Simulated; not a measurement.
## ZrAl3 (I4/mmm, No. 139)

Calculation: r²SCAN+rVV10 (plane waves, PAW).

Run with plane-wave cutoff 560 eV, 20×20×20 k mesh, Fermi–Dirac smearing 0.05 eV, scalar-relativistic PAW data made under PBE.

Cell (relaxed at this level):

```
CELL_PARAMETERS angstrom
     -1.99721     1.99721     8.59688
      1.99721    -1.99721     8.59688
      1.99721     1.99721    -8.59688
ATOMIC_POSITIONS crystal
  Zr 0.11875 0.11875 0.00000
  Zr 0.88125 0.88125 0.00000
  Al 0.50000 0.00000 0.50000
  Al 0.00000 0.50000 0.50000
  Al 0.75000 0.25000 0.50000
  Al 0.25000 0.75000 0.50000
  Al 0.37451 0.37451 0.00000
  Al 0.62549 0.62549 0.00000
```

```yaml
bulk_modulus: 111 GPa
band_gap: zero (no gap)
pressure derivative B′ of the bulk modulus: 4.0
```

Note: the bulk modulus comes from volumes at which shape and atoms were relaxed.

Spin–orbit coupling is not included.

Static lattice: no zero-point or thermal effects.
